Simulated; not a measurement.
Defect migration in silicon with all lengths changed by -1 %: interstitial Cu, charge state +1. Computed with PBE, PAW (plane waves to 420 eV).

64-site cell at the strained lattice (strain from the relaxed PBE one, atoms relaxed), a 2×2×2 k-point mesh shifted by half a step, smearing 0.01 eV, spin-restricted, no finite-size correction. Energies are static. The charge state is imposed; whether it is stable for some Fermi level was not computed. Sites that were not tried may lie lower.

The step: one Cu atom jumps by itself; the atom moves 2.35 Å along (0.25, -0.25, -0.25) of the unit cell; the moving atom starts with neighbours 3 Si at 2.42, Si at 2.43, 3 Si at 2.72, 3 Si at 2.73 Å and ends with 3 Si at 2.42, Si at 2.43, 3 Si at 2.72, 3 Si at 2.73 Å. On the band's own sampling the forward barrier is 0.17 eV. Harmonic modes of the moving Cu atom alone, all others held, come from finite differences of 0.015 Å. The saddle point's order was not checked, and it lies on a symmetry element of the cell, where a band can be held.

**Question.** Which three frequencies does the atom have at the start and at the saddle point?

**Answer.** start 3.4, 3.4, 3.5 THz; saddle point 0.6i, 6.2 and 6.2 THz.

**Question.** What attempt frequency and zero-point change of the barrier follow from these modes alone, and what classical rate at 500 K?

**Answer.** ν = (3.4 × 3.4 × 3.5) / (6.2 × 6.2) ≈ 1.0 THz. The zero-point energy changes the barrier by h/2 × (12.4 − 10.2) THz = 0.004 eV. The classical rate is ν exp(−0.17/0.0431) ≈ 2e10 s⁻¹. One atom's modes give a rough prefactor, not that of the whole cell.
